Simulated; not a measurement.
O vacancy (broken-bond start) in alpha quartz (start: the O site; a neighbour pushed 0.95 Å away from the vacancy; 243-site cell, Γ-point sampling). Level of theory: PBE, PAW (plane waves to 420 eV). Total energies of the localised charge states, counted from that of charge +2, and their image corrections (point charge with alignment); the host's valence-band maximum lies at 1.990 eV on the cells' energy zero and its gap is 5.68 eV.

| charge | moment (μB) | E − E(first) (eV) | correction (eV) |
|---|---|---|---|
| +2 | not spin-polarised | 0.000 | 0.971 |
| +1 | 1.0 | 4.825 | 0.256 |
| 0 | not spin-polarised | 7.464 | 0.000 |

Question: Derive the transition levels above the valence-band maximum and say which of them are thermodynamic.

Answer: A level is the Fermi energy at which two charges have equal formation energy: ε(q/q′) = [E(q′) + corr(q′) − E(q) − corr(q)] / (q − q′) − E_VBM.
ε(+2/+1) = [(4.825 + 0.256) − (0.000 + 0.971)] / 1 − 1.990 = 2.12 eV
ε(+1/0) = [(7.464 + 0.000) − (4.825 + 0.256)] / 1 − 1.990 = 0.39 eV
Charge +1 lies above the lower envelope where its neighbours cross, so the level that counts is ε(+2/0) = [(7.464 + 0.000) − (0.000 + 0.971)] / 2 − 1.990 = 1.26 eV.
Thermodynamic levels at least 0.1 eV inside the gap: (+2/0) at 1.26 eV. They hold to tenths of an eV in this cell. Charges with a result: +2, +1, 0. Others weren't obtained, and one of them could lie lower, also by skipping a charge. The geometries come from one start. Flagged in the runs: a host whose relaxation on this sampling wasn't shown to rest, a strain field that reaches the edge of the cell, zone-centre sampling.
